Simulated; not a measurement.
Step 21 of a relaxation of a melt-quenched model of amorphous Si$_{24}$O$_{49}$H$_{2}$. It is a model cell: composition and starting density were chosen by hand, and all elements were melted together.

```xyz
75
Lattice="10.2125 -0.3272 -0.5382 -0.3272 10.2754 -0.3745 -0.5382 -0.3745 11.0457" Properties=species:S:1:pos:R:3 pbc="T T T"
Si     5.3168     6.8371     4.3238
Si     8.6684     7.1093     1.5873
Si    -1.1811     0.1270     8.8101
Si     6.6582     3.3847     8.2333
Si     8.4872     7.3096     8.3360
Si     0.5135     2.1034    10.6716
Si     9.5725     1.7656     1.4352
Si     7.0699     5.7514     6.5564
Si     7.6275     5.6185    -0.6610
Si     5.9581     8.1677     2.5077
Si     1.6470     3.6783     6.7463
Si     7.2082     2.1053     3.2025
Si     3.9673     6.0765    10.3967
Si    -0.3523     2.9831     4.7004
Si     5.2492     9.3046    -0.1606
Si    10.0443     5.7086     6.6256
Si     4.5573     3.0329     3.1308
Si     6.5745     1.2122     7.3716
Si     8.5136     9.2812    -0.2484
Si     2.9386     5.3081     4.3488
Si     0.2144     6.0756     4.2783
Si     5.0874     0.7016     4.6717
Si     3.8767     1.7531     0.2609
Si     2.6994     3.5634     9.3920
O      3.6604     6.1459     0.6988
O     -0.4310     4.5815     4.3562
O     10.3516     2.6862     0.3501
O      6.1671     3.3619     3.1125
O      0.3653     6.7046     5.7764
O      4.8111     0.4415    -0.0799
O      9.5412     6.7776     2.8814
O     -0.8406     9.5135     7.3675
O      8.2194     5.7140     0.8665
O      8.5357     8.7773     9.1927
O      0.6135     2.6676     5.9711
O      9.3468     8.0664     0.4589
O      7.2932     7.2394     7.2133
O      6.3419     5.9030     5.1314
O      8.3118     2.2012     4.4025
O      2.2645     1.4500     0.1009
O      9.9429     6.7491     7.8747
O      7.6255     2.5124     7.1933
O      5.5624     2.1416     8.3231
O      7.4108     0.0851     8.1663
O      6.0685     6.0042    -0.5324
O      7.7908     4.1407    -1.3370
O      2.5851     2.9592     7.8575
O      5.4268     6.5861     2.6750
O      9.5256     0.2996     0.7559
O      7.9283     6.2901     9.4779
O      1.6635     5.9355     3.5692
O      3.8277     6.5739     4.8739
O      5.0690     8.9723     1.4356
O      0.7996     4.8081     7.5602
O      8.0040     2.1046     1.7710
O      4.0462     7.6962    10.0282
O      8.5436     5.0985     6.3608
O      4.2859     2.1372     4.4752
O      6.3118     0.7600     3.5402
O      2.5657     4.3933     5.6199
O      5.7646     0.5759     6.1393
O     -0.4731     1.3397     9.6376
O      0.1943     2.1552     3.3859
O      7.5063     8.1489     2.0819
O      4.1462     2.2102     1.7978
O      3.2483     5.1096     9.2772
O      1.2029     3.4428    10.0512
O      5.8065     8.4167     4.1495
O      3.6903     2.6237    10.3006
O      6.8917     9.3656    -0.4201
O      6.1688     4.7696     7.5087
O      3.9543    -0.4460     4.4176
O      3.7336     4.4155     3.2492
H      4.1648     6.1714     1.5375
H      3.0682    -0.0584     4.3072
```

These are PBE, scalar-relativistic without spin-orbit coupling (plane waves to 420 eV, PAW) values and carry that method's errors. Sampling: the zone centre alone; Fermi-Dirac width 0.02 eV; no spin polarisation.

Problem. What forces act on the atoms?

Solution. 
```json
[
 {"atom": "Si1", "Fx": "-0.01", "Fy": "-0.04", "Fz": "0.13"},
 {"atom": "Si2", "Fx": "-0.02", "Fy": "-0.08", "Fz": "0.00"},
 {"atom": "Si3", "Fx": "0.05", "Fy": "-0.05", "Fz": "0.11"},
 {"atom": "Si4", "Fx": "0.00", "Fy": "0.04", "Fz": "-0.10"},
 {"atom": "Si5", "Fx": "0.21", "Fy": "0.25", "Fz": "-0.40"},
 {"atom": "Si6", "Fx": "0.07", "Fy": "0.08", "Fz": "0.17"},
 {"atom": "Si7", "Fx": "-0.01", "Fy": "0.04", "Fz": "0.04"},
 {"atom": "Si8", "Fx": "-0.09", "Fy": "0.06", "Fz": "0.02"},
 {"atom": "Si9", "Fx": "-0.06", "Fy": "0.04", "Fz": "0.12"},
 {"atom": "Si10", "Fx": "-0.01", "Fy": "-0.06", "Fz": "0.03"},
 {"atom": "Si11", "Fx": "0.01", "Fy": "0.00", "Fz": "0.01"},
 {"atom": "Si12", "Fx": "0.03", "Fy": "0.06", "Fz": "0.05"},
 {"atom": "Si13", "Fx": "-0.04", "Fy": "-0.16", "Fz": "-0.04"},
 {"atom": "Si14", "Fx": "-0.02", "Fy": "0.07", "Fz": "0.07"},
 {"atom": "Si15", "Fx": "-0.06", "Fy": "0.03", "Fz": "-0.09"},
 {"atom": "Si16", "Fx": "0.00", "Fy": "0.04", "Fz": "0.03"},
 {"atom": "Si17", "Fx": "0.07", "Fy": "0.11", "Fz": "0.06"},
 {"atom": "Si18", "Fx": "0.05", "Fy": "0.09", "Fz": "0.15"},
 {"atom": "Si19", "Fx": "-0.01", "Fy": "-0.08", "Fz": "0.08"},
 {"atom": "Si20", "Fx": "-0.04", "Fy": "-0.03", "Fz": "-0.04"},
 {"atom": "Si21", "Fx": "-0.07", "Fy": "-0.03", "Fz": "0.08"},
 {"atom": "Si22", "Fx": "-0.19", "Fy": "-0.02", "Fz": "-0.11"},
 {"atom": "Si23", "Fx": "0.04", "Fy": "-0.01", "Fz": "-0.08"},
 {"atom": "Si24", "Fx": "0.12", "Fy": "0.12", "Fz": "-0.15"},
 {"atom": "O25", "Fx": "-0.04", "Fy": "0.05", "Fz": "-0.10"},
 {"atom": "O26", "Fx": "0.04", "Fy": "-0.01", "Fz": "-0.03"},
 {"atom": "O27", "Fx": "0.00", "Fy": "-0.01", "Fz": "-0.02"},
 {"atom": "O28", "Fx": "0.00", "Fy": "-0.05", "Fz": "-0.01"},
 {"atom": "O29", "Fx": "-0.01", "Fy": "0.01", "Fz": "-0.02"},
 {"atom": "O30", "Fx": "0.03", "Fy": "-0.08", "Fz": "-0.04"},
 {"atom": "O31", "Fx": "0.09", "Fy": "-0.01", "Fz": "-0.08"},
 {"atom": "O32", "Fx": "-0.02", "Fy": "-0.01", "Fz": "-0.05"},
 {"atom": "O33", "Fx": "0.02", "Fy": "0.00", "Fz": "0.04"},
 {"atom": "O34", "Fx": "-0.05", "Fy": "0.08", "Fz": "0.16"},
 {"atom": "O35", "Fx": "0.00", "Fy": "-0.02", "Fz": "-0.02"},
 {"atom": "O36", "Fx": "0.00", "Fy": "0.04", "Fz": "-0.03"},
 {"atom": "O37", "Fx": "-0.11", "Fy": "-0.11", "Fz": "-0.02"},
 {"atom": "O38", "Fx": "0.10", "Fy": "0.00", "Fz": "-0.12"},
 {"atom": "O39", "Fx": "-0.02", "Fy": "0.01", "Fz": "-0.01"},
 {"atom": "O40", "Fx": "-0.04", "Fy": "0.02", "Fz": "-0.03"},
 {"atom": "O41", "Fx": "0.05", "Fy": "-0.15", "Fz": "0.06"},
 {"atom": "O42", "Fx": "-0.04", "Fy": "-0.02", "Fz": "0.00"},
 {"atom": "O43", "Fx": "0.00", "Fy": "0.00", "Fz": "0.04"},
 {"atom": "O44", "Fx": "-0.02", "Fy": "-0.04", "Fz": "0.04"},
 {"atom": "O45", "Fx": "0.02", "Fy": "0.03", "Fz": "-0.01"},
 {"atom": "O46", "Fx": "0.03", "Fy": "-0.05", "Fz": "0.03"},
 {"atom": "O47", "Fx": "-0.03", "Fy": "0.02", "Fz": "0.05"},
 {"atom": "O48", "Fx": "0.02", "Fy": "0.03", "Fz": "0.05"},
 {"atom": "O49", "Fx": "0.04", "Fy": "-0.01", "Fz": "0.01"},
 {"atom": "O50", "Fx": "-0.03", "Fy": "-0.02", "Fz": "0.07"},
 {"atom": "O51", "Fx": "0.04", "Fy": "0.04", "Fz": "0.02"},
 {"atom": "O52", "Fx": "0.03", "Fy": "-0.03", "Fz": "0.04"},
 {"atom": "O53", "Fx": "-0.02", "Fy": "0.03", "Fz": "0.10"},
 {"atom": "O54", "Fx": "0.02", "Fy": "-0.02", "Fz": "-0.02"},
 {"atom": "O55", "Fx": "0.02", "Fy": "-0.01", "Fz": "-0.03"},
 {"atom": "O56", "Fx": "-0.03", "Fy": "0.07", "Fz": "0.00"},
 {"atom": "O57", "Fx": "-0.01", "Fy": "-0.06", "Fz": "-0.02"},
 {"atom": "O58", "Fx": "-0.01", "Fy": "-0.12", "Fz": "0.06"},
 {"atom": "O59", "Fx": "0.03", "Fy": "0.00", "Fz": "-0.05"},
 {"atom": "O60", "Fx": "0.01", "Fy": "0.02", "Fz": "-0.04"},
 {"atom": "O61", "Fx": "0.03", "Fy": "0.07", "Fz": "-0.08"},
 {"atom": "O62", "Fx": "0.01", "Fy": "-0.01", "Fz": "-0.22"},
 {"atom": "O63", "Fx": "-0.01", "Fy": "-0.02", "Fz": "-0.05"},
 {"atom": "O64", "Fx": "-0.06", "Fy": "-0.04", "Fz": "0.01"},
 {"atom": "O65", "Fx": "-0.02", "Fy": "-0.04", "Fz": "-0.02"},
 {"atom": "O66", "Fx": "-0.01", "Fy": "-0.04", "Fz": "-0.01"},
 {"atom": "O67", "Fx": "-0.11", "Fy": "-0.05", "Fz": "0.05"},
 {"atom": "O68", "Fx": "0.01", "Fy": "0.02", "Fz": "-0.04"},
 {"atom": "O69", "Fx": "0.02", "Fy": "-0.05", "Fz": "0.05"},
 {"atom": "O70", "Fx": "-0.01", "Fy": "0.02", "Fz": "0.02"},
 {"atom": "O71", "Fx": "-0.03", "Fy": "-0.03", "Fz": "0.00"},
 {"atom": "O72", "Fx": "-0.17", "Fy": "0.07", "Fz": "0.03"},
 {"atom": "O73", "Fx": "0.01", "Fy": "0.03", "Fz": "0.03"},
 {"atom": "H74", "Fx": "0.07", "Fy": "0.04", "Fz": "0.08"},
 {"atom": "H75", "Fx": "0.13", "Fy": "-0.11", "Fz": "0.00"}
]
```
(forces in eV/Å)
